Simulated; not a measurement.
## TaN: strain tensor (xx, yy, zz, yz, xz, xy) = (−1.38, +0.35, −0.80, −0.49, −0.30, +0.13) %

Take TaN in the rock salt structure (space group Fm-3m, No. 225; a = 4.4165 Å; relaxed with 0.1 eV smearing) as the base. Axes: x, y, z lie along the cube axes.

One thing is altered: strain tensor (xx, yy, zz, yz, xz, xy) = (−1.38, +0.35, −0.80, −0.49, −0.30, +0.13) %, atoms relaxed at fixed cell.

The values are results of PBE (PAW; 420 eV plane waves; scalar-relativistic without spin-orbit coupling), earlier PAW set, not measurements. k-mesh 23×23×23 (Γ-centred); smearing 0.1 eV (Fermi–Dirac).

The volume per atom drops by 0.20 Å³, from 10.77 Å³ to 10.57 Å³ and the space group becomes P-1 (No. 2) (base: Fm-3m (No. 225)). The shortest interatomic distance drops by 0.030 Å, from 2.208 Å to 2.178 Å and the energy increases by 7.4 meV/atom. The pressure (mean of the normal stresses, compression positive) goes from zero to 6.5 GPa and the band gap remains zero. The stress (xx, yy, zz, yz, xz, xy; compression positive) is (11.5, 0.6, 7.6, 0.6, 0.5, -0.2) GPa.

Stability against distortions was not tested. All final runs are without spin polarisation. This is not the structure that TaN has at room temperature and ambient pressure.
